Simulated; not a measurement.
Subject: the strain energy of Ti2O3, cell A over cell B. The value is E(A) − E(B), in meV per atom.

A: Ti2O3 (corundum, R-3c), 30 atoms in the cell, strained: lattice held at the given values; metallic (partly filled levels) with PBE; spin state with PBE: run without spin, k-point mesh 7×7×2 on the run's own vectors.
```xyz
30
Lattice="5.1068 0.0000 0.0000 -2.5534 4.4226 0.0000 0.0000 0.0000 14.0526" Properties=species:S:1:pos:R:3 pbc="T T T"
Ti     2.5534     1.4742     2.5095
Ti     2.5534     1.4742     6.8588
Ti     0.0000     2.9484     4.5167
Ti     0.0000     0.0000     4.8516
O      1.5942     2.9484     5.8552
O      3.5127     0.0000     3.5131
O     -0.7971     4.3290     5.8552
O     -1.7563     3.0421     3.5131
O     -0.7971     1.5678     5.8552
O      0.7971     1.3806     3.5131
Ti     0.0000     2.9484     7.1937
Ti     0.0000     2.9484    11.5430
Ti     0.0000     0.0000     9.2009
Ti     2.5534     1.4742     9.5358
O      1.5942     0.0000    10.5394
O      0.9593     1.4742     8.1973
O     -0.7971     1.3806    10.5394
O      3.3505     0.0936     8.1973
O      1.7563     3.0421    10.5394
O      3.3505     2.8548     8.1973
Ti     0.0000     0.0000    11.8779
Ti     0.0000     0.0000     2.1746
Ti     2.5534     1.4742    13.8851
Ti     0.0000     2.9484     0.1674
O      4.1476     1.4742     1.1710
O     -1.5942     2.9484    12.8815
O      1.7563     2.8548     1.1710
O      0.7971     1.5678    12.8815
O      1.7563     0.0936     1.1710
O      0.7971     4.3290    12.8815
```

B: Ti2O3 (corundum, R-3c), 10 atoms in the cell; metallic (partly filled levels) with PBE; spin state with PBE: run without spin, k-point mesh 8×8×8 on the run's own vectors.
```
CELL_PARAMETERS angstrom
     -2.54979     4.41637     0.00000
     -5.09958     0.00000     0.00000
     -2.54979     1.47212     4.67080
ATOMIC_POSITIONS crystal
  Ti 0.34528 0.34528 0.96417
  Ti 0.65472 0.65472 0.03583
  Ti 0.15472 0.15472 0.53583
  Ti 0.84528 0.84528 0.46417
  O  0.56224 0.25000 0.25000
  O  0.43776 0.75000 0.75000
  O  0.25000 0.93776 0.25000
  O  0.75000 0.06224 0.75000
  O  0.93776 0.56224 0.25000
  O  0.06224 0.43776 0.75000
```

Computed with an electronic-structure code (plane waves, PAW), the program's default PAW set, cutoff 420 eV, 500 eV for r2SCAN. The structures are at rest with PBE, within the held lattices; other levels are single points on them. HSE06 runs on coarser k-point meshes, mended by the PBE difference between the two meshes. Neutral cells; Fermi-Dirac smearing of at most 0.05 eV in the solids, energies taken to zero width. The lattices are those relaxed with PBE or held as stated, so at other levels the solids can be strained, which adds to the spread. Larger cells are relaxed from a start prepared with the learned potential CHGNet till forces fall under 0.03 eV/Å, which some starts already meet. A dispersion term (D3(BJ), or D4 for r2SCAN) was computed beside these levels and is taken off wherever the name lacks it. The PAW files were made for PBE and serve at the other functionals too. Space groups of crystals are read within 0.01 Å. No zero-point or thermal terms. The structures are the rest points that the relaxations reached, not proven lowest.

Levels: PBE, LDA, r2SCAN, r2SCAN+D4, HSE06, HSE06+D3(BJ).

**Question.** Say for each level which of the two is the more stable.

**Answer.** too close to call: PBE (0), r2SCAN (2), r2SCAN+D4 (3), HSE06 (4); Ti2O3 (corundum, R-3c) (B): LDA (5), HSE06+D3(BJ) (6) (values in meV/atom; within 4 meV/atom of zero counts as too close to call). The levels shown span 6 meV/atom, from PBE (0) to HSE06+D3(BJ) (6).

The program is an electronic-structure code.
